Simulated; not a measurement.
Starting geometry of a relaxation of a model of amorphous Ga24O39In2, as a machine-learned potential (CHGNet) left it. It is a model cell: composition and starting density were chosen by hand, and all elements were melted together.

```
Ga24In2O39
1.0
    9.34301     0.00000     0.00000
    0.00000     9.34301     0.00000
    0.00000     0.00000     9.34301
Ga O In
24 39 2
Direct
  0.22645   0.85234   0.25832
  0.09968   0.17461   0.23641
  0.76065   0.77486   0.61764
  0.98192   0.26199   0.89672
  0.51616   0.66406   0.13000
  0.92937   0.46886   0.64057
  0.85926   0.73384   0.27691
  0.44161   0.05652   0.52671
  0.50853   0.85108   0.81388
  0.34114   0.57977   0.83149
  0.70968   0.22357   0.70311
  0.36029   0.03143   0.05118
  0.71550   0.13874   0.06305
  0.44044   0.74563   0.48172
  0.30898   0.38121   0.09553
  0.64083   0.51487   0.45969
  0.06080   0.62180   0.93435
  0.05083   0.13284   0.58498
  0.54400   0.27407   0.26925
  0.14392   0.91193   0.80840
  0.78849   0.05635   0.41814
  0.35113   0.23018   0.77342
  0.81121   0.84256   0.98139
  0.10482   0.74621   0.53556
  0.81723   0.54989   0.36225
  0.77963   0.22786   0.89580
  0.19328   0.70273   0.77879
  0.59451   0.10932   0.40479
  0.34226   0.91179   0.40746
  0.99965   0.81897   0.91926
  0.83789   0.10451   0.60952
  0.48467   0.88560   0.62310
  0.82693   0.99033   0.10974
  0.93358   0.66737   0.61786
  0.97595   0.45710   0.83938
  0.49764   0.67458   0.90826
  0.60531   0.65085   0.60000
  0.01492   0.28199   0.09036
  0.37448   0.81793   0.12558
  0.33932   0.95982   0.86439
  0.52300   0.12608   0.11761
  0.24017   0.31578   0.27449
  0.98388   0.11431   0.38220
  0.26725   0.63236   0.49636
  0.28106   0.17262   0.58047
  0.06107   0.34751   0.55762
  0.10256   0.92808   0.61397
  0.74011   0.26811   0.21889
  0.97001   0.61713   0.11605
  0.78274   0.85525   0.42955
  0.74586   0.39896   0.61542
  0.71549   0.86011   0.80348
  0.71394   0.72499   0.11609
  0.08032   0.12689   0.79640
  0.30593   0.22657   0.96619
  0.23476   0.53357   0.99847
  0.49879   0.37624   0.43309
  0.52774   0.15451   0.71441
  0.35562   0.42224   0.71763
  0.53390   0.65620   0.33180
  0.18653   0.01981   0.15232
  0.49470   0.44262   0.13203
  0.05848   0.77815   0.33634
  0.27800   0.40192   0.49484
  0.87260   0.43526   0.17669
```

The numbers are results of PBE, scalar-relativistic without spin-orbit coupling (plane waves to 420 eV, PAW), not measurements. Sampling: the zone centre alone; Fermi-Dirac width 0.02 eV; no spin polarisation. The cell may change its volume and shape.

Cut-offs for bonds: Ga-Ga 2.68 Å, Ga-O 2.38 Å, Ga-In 2.90 Å, O-O 1.58 Å, O-In 2.50 Å, In-In 3.12 Å. Two cations that share two anions don't count as bonded, nor two that share one unless they lie closer than Ga-Ga 2.61 Å, Ga-In 2.82 Å, In-In 3.04 Å.

What does the relaxation do?

The energy falls by 15 meV/atom in 35 steps, and the largest force component goes from 0.39 to 0.028 eV/Å. Self-consistency was reached. The volume changes by +1.9 %, to 831.2 Å³ (the energy change holds a step of up to some meV/atom where a fresh plane-wave basis is taken at the new cell). The cell doesn't stay cubic: its vectors become (8.75, -0.17, 0.06), (-0.17, 9.96, -0.12) and (0.06, -0.12, 9.54) Å, a far larger change in shape than in volume. Stress components of up to 0.1 GPa stay. Mean coordination at one set of cut-offs (metal atoms count anions alone where O, N, F or Cl are present): Ga 4.46 to 4.38, O 3.00 to 2.92, In 5.00 to 4.50.

How do the atoms move (Å, apart from the cell's own change and a common shift)?


```json
[
 {"atom": "In65", "dx": "-0.69", "dy": "0.09", "dz": "-0.22"},
 {"atom": "O54", "dx": "0.20", "dy": "0.66", "dz": "-0.15"},
 {"atom": "O33", "dx": "0.29", "dy": "0.35", "dz": "-0.50"},
 {"atom": "O62", "dx": "0.45", "dy": "0.37", "dz": "-0.28"},
 {"atom": "Ga19", "dx": "-0.22", "dy": "-0.51", "dz": "0.29"},
 {"atom": "O42", "dx": "0.46", "dy": "-0.34", "dz": "-0.20"},
 {"atom": "Ga20", "dx": "0.14", "dy": "-0.59", "dz": "0.01"},
 {"atom": "O39", "dx": "-0.28", "dy": "-0.43", "dz": "-0.08"},
 {"atom": "O53", "dx": "0.03", "dy": "0.44", "dz": "0.15"},
 {"atom": "O41", "dx": "-0.01", "dy": "-0.40", "dz": "0.13"},
 {"atom": "Ga15", "dx": "0.42", "dy": "0.01", "dz": "-0.03"},
 {"atom": "Ga18", "dx": "-0.01", "dy": "0.41", "dz": "-0.06"},
 {"atom": "Ga12", "dx": "-0.13", "dy": "0.31", "dz": "-0.22"},
 {"atom": "O27", "dx": "0.11", "dy": "-0.32", "dz": "0.15"},
 {"atom": "O30", "dx": "0.15", "dy": "-0.23", "dz": "0.24"},
 {"atom": "O55", "dx": "0.34", "dy": "0.10", "dz": "-0.06"},
 {"atom": "Ga8", "dx": "-0.20", "dy": "-0.19", "dz": "0.17"},
 {"atom": "O56", "dx": "0.14", "dy": "-0.28", "dz": "-0.01"},
 {"atom": "Ga22", "dx": "-0.25", "dy": "0.11", "dz": "-0.13"},
 {"atom": "Ga10", "dx": "0.23", "dy": "-0.17", "dz": "0.06"},
 {"atom": "O49", "dx": "-0.20", "dy": "-0.21", "dz": "0.00"},
 {"atom": "O47", "dx": "0.03", "dy": "-0.19", "dz": "0.21"},
 {"atom": "Ga21", "dx": "0.02", "dy": "-0.13", "dz": "0.25"},
 {"atom": "Ga17", "dx": "0.09", "dy": "-0.16", "dz": "0.21"},
 {"atom": "O46", "dx": "-0.03", "dy": "0.22", "dz": "-0.15"},
 {"atom": "O45", "dx": "-0.10", "dy": "0.02", "dz": "-0.24"},
 {"atom": "O26", "dx": "-0.15", "dy": "0.21", "dz": "0.01"},
 {"atom": "O28", "dx": "-0.08", "dy": "-0.14", "dz": "0.19"},
 {"atom": "Ga4", "dx": "0.01", "dy": "0.23", "dz": "0.10"},
 {"atom": "O48", "dx": "-0.22", "dy": "-0.08", "dz": "0.01"},
 {"atom": "In64", "dx": "0.06", "dy": "0.20", "dz": "0.01"},
 {"atom": "O31", "dx": "0.02", "dy": "0.18", "dz": "0.10"},
 {"atom": "O50", "dx": "0.00", "dy": "0.01", "dz": "0.21"},
 {"atom": "O36", "dx": "0.19", "dy": "0.03", "dz": "-0.03"},
 {"atom": "Ga24", "dx": "-0.06", "dy": "0.11", "dz": "-0.15"},
 {"atom": "O58", "dx": "-0.19", "dy": "-0.05", "dz": "-0.02"},
 {"atom": "Ga11", "dx": "-0.14", "dy": "0.14", "dz": "0.02"},
 {"atom": "O38", "dx": "-0.09", "dy": "0.14", "dz": "0.09"},
 {"atom": "Ga23", "dx": "0.11", "dy": "0.15", "dz": "0.02"},
 {"atom": "Ga2", "dx": "-0.10", "dy": "0.02", "dz": "-0.15"},
 {"atom": "O40", "dx": "0.01", "dy": "-0.13", "dz": "0.10"},
 {"atom": "Ga1", "dx": "0.01", "dy": "0.10", "dz": "-0.13"},
 {"atom": "Ga7", "dx": "-0.03", "dy": "-0.16", "dz": "-0.02"},
 {"atom": "Ga6", "dx": "0.03", "dy": "0.11", "dz": "0.10"},
 {"atom": "O63", "dx": "-0.08", "dy": "0.10", "dz": "-0.07"},
 {"atom": "O29", "dx": "-0.06", "dy": "-0.11", "dz": "0.01"},
 {"atom": "O32", "dx": "-0.06", "dy": "-0.09", "dz": "0.05"},
 {"atom": "Ga5", "dx": "-0.01", "dy": "0.11", "dz": "0.05"},
 {"atom": "O59", "dx": "0.10", "dy": "-0.03", "dz": "-0.05"},
 {"atom": "Ga9", "dx": "0.00", "dy": "-0.11", "dz": "0.01"},
 {"atom": "O37", "dx": "-0.10", "dy": "-0.03", "dz": "0.00"},
 {"atom": "O52", "dx": "0.09", "dy": "0.05", "dz": "0.01"},
 {"atom": "O51", "dx": "-0.07", "dy": "0.04", "dz": "0.06"},
 {"atom": "O57", "dx": "0.03", "dy": "-0.01", "dz": "-0.09"},
 {"atom": "O44", "dx": "-0.09", "dy": "0.03", "dz": "0.01"},
 {"atom": "Ga3", "dx": "-0.02", "dy": "-0.02", "dz": "0.08"},
 {"atom": "O35", "dx": "-0.03", "dy": "0.07", "dz": "0.03"},
 {"atom": "Ga16", "dx": "0.01", "dy": "-0.01", "dz": "0.07"},
 {"atom": "O25", "dx": "-0.02", "dy": "-0.03", "dz": "-0.06"},
 {"atom": "Ga13", "dx": "-0.03", "dy": "0.05", "dz": "-0.03"},
 {"atom": "O60", "dx": "-0.02", "dy": "-0.06", "dz": "0.01"},
 {"atom": "O43", "dx": "0.01", "dy": "0.05", "dz": "0.00"},
 {"atom": "Ga14", "dx": "0.01", "dy": "0.00", "dz": "-0.04"},
 {"atom": "O61", "dx": "-0.02", "dy": "0.03", "dz": "-0.02"},
 {"atom": "O34", "dx": "-0.01", "dy": "-0.03", "dz": "-0.02"}
]
```
